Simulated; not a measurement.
A 63-atom cell of Si vacancy + N on the C site + N on the C site + N on the C site + N on the C site in 3C silicon carbide, charge 0, off equilibrium (a step of a relaxation). Method: PBE, PAW (plane waves to 420 eV). 2×2×2 shifted k-points, no spin polarisation. The relaxation began from host sites, with small random moves.

```
63
Lattice="8.760 0.000 0.000 0.000 0.000 -8.760 0.000 8.760 0.000" Properties=species:S:1:pos:R:3 pbc="T T T"
Si     0.011     2.177    -2.183
Si     2.163     2.182     0.031
Si     2.213    -0.035    -2.172
C      1.082     3.232    -1.070
C      1.077     1.097    -3.254
C      3.266     1.083    -1.096
C      3.287     3.284    -3.282
Si     0.020     4.368    -0.005
Si     0.009     6.555    -2.167
Si     2.185     6.568     0.017
Si     2.200     4.371    -2.192
N      1.175     7.584    -1.156
C      1.101     5.472    -3.283
C      3.295     5.462    -1.101
C      3.286     7.661    -3.277
Si    -0.015     0.008    -4.379
Si     0.005     2.189    -6.576
Si     2.180     2.190    -4.372
Si     2.168     0.021    -6.540
C      1.101     3.303    -5.466
N      1.160     1.174    -7.579
C      3.279     1.091    -5.463
C      3.286     3.282    -7.659
Si     0.000     4.386    -4.363
Si    -0.025     6.552    -6.551
Si     2.176     6.583    -4.386
Si     2.187     4.381    -6.573
C      1.099     7.670    -5.494
C      1.114     5.499    -7.664
C      3.284     5.480    -5.468
C      3.265     7.652    -7.670
Si     4.367    -0.027     0.017
Si     4.363     2.176    -2.177
Si     6.549     2.202    -0.018
Si     6.570     0.043    -2.175
C      5.478     3.287    -1.087
C      5.469     1.108    -3.293
N      7.579     1.172    -1.180
C      7.657     3.291    -3.289
Si     4.388     4.380     0.008
Si     4.397     6.586    -2.166
Si     6.596     6.577     0.056
Si     6.575     4.392    -2.176
C      5.471     7.665    -1.088
C      5.476     5.484    -3.275
C      7.682     5.507    -1.090
C      7.666     7.654    -3.287
Si     4.380    -0.004    -4.366
Si     4.375     2.174    -6.566
Si     6.582     2.180    -4.391
Si     6.528     0.007    -6.564
C      5.472     3.282    -5.470
C      5.489     1.074    -7.649
C      7.657     1.103    -5.487
C      7.666     3.271    -7.648
Si     4.381     4.385    -4.376
Si     4.369     6.567    -6.571
Si     6.579     6.582    -4.359
Si     6.576     4.365    -6.569
C      5.469     7.659    -5.465
C      5.480     5.463    -7.659
C      7.669     5.479    -5.467
N      7.577     7.571    -7.591
```

Problem. Which atoms (counted from 1) feel the largest forces, and how much energy is released by the end of this relaxation?

Solution. 
```csv
atom,Fx,Fy,Fz,size (eV/Å)
Si51,1.63,-1.44,-0.49,2.23
Si1,-1.65,-0.53,0.65,1.85
Si10,-0.54,0.69,-1.62,1.84
Si9,1.16,1.33,0.25,1.78
Si34,1.22,-1.13,-0.46,1.72
Si25,-0.51,1.12,-1.16,1.69
```
Relaxation lowers the energy by 0.93 eV.
